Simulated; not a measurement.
The slab is Si(100) 2x1 dimer surface, one row of 4 dimers, 5 layers, bottom layer H-capped and fixed, every top atom capped by H; cell 7.7 x 15.3 Å; two neighbouring H replaced by SH; about 5 Å thick over the host's atoms, 24 atoms held; the lower dihydride is canted and the layers over it are shifted sideways by a few tenths of an Å, alike in all states. Calculation: PBE-D3(BJ) (plane waves to 420 eV, PAW). k mesh 2 x 1 x 1. The slab states were run without spin polarisation. Results hold for this slab, coverage and mesh. All energies are electronic energies at 0 K, without vibrations. Each state was relaxed from one prepared geometry.

End state of this step: GeH4 exchanges a ligand with a surface S-H group and H2 forms. Atoms near the product:

| atom | x (Å) | y (Å) | z (Å) |
|---|---|---|---|
| H(60) | 1.135 | 12.145 | 9.015 |
| H(63) | 1.148 | 11.426 | 11.879 |
| S(64) | 1.138 | 8.257 | 9.707 |
| H(65) | 2.432 | 8.012 | 10.089 |
| Ge(a0) | 5.368 | 9.774 | 10.525 |
| H(a1) | 1.172 | 10.851 | 11.395 |
| H(a2) | 6.000 | 9.371 | 11.866 |
| H(a3) | 4.062 | 10.560 | 10.732 |
| H(a4) | 6.361 | 10.545 | 9.643 |

Question: What energy does it take to move H2 into the gas, one a cell, with the surface relaxed behind it, and what are its closest contacts before it leaves?

Answer: 0.07 eV. Its closest contacts to the rest of the cell: H(a1)...H(60) 2.71 Å, H(63)...H(60) 2.95 Å, H(a1)...H(a3) 2.98 Å.
